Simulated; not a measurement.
Consider the following.

```
CaBe2S3
1.0
   -1.83595     1.83595     8.45053
    1.83595    -1.83595     8.45053
    1.83595     1.83595    -8.45053
S Be Ca
3 2 1
Direct
  0.11328   0.61328   0.50000
  0.38672   0.88672   0.50000
  0.75000   0.25000   0.50000
  0.81848   0.81848   0.00000
  0.18152   0.18152   0.00000
  0.50000   0.50000   0.00000
```

No spin polarisation.

Method: PBE/PAW, scalar-relativistic without spin-orbit coupling. k-mesh 13×13×13 (Γ-centred); smearing 0.05 eV (Fermi–Dirac).

Task: Estimate the band gap.

Result: 2.35 eV.

Task: Estimate the electron mass (principal values).

Result: 0.41, 0.42, 0.71 mₑ.

Task: Predict the gap character (in this cell's own zone, which can be folded).

Result: Direct at M.

These are small ordered cells, not random alloys; other orderings at the same x differ. Masses are band curvatures over ±0.01 Å⁻¹ around the edge. Relaxations keep the symmetry of their start, so a distortion to a lower symmetry or another phase is not found.
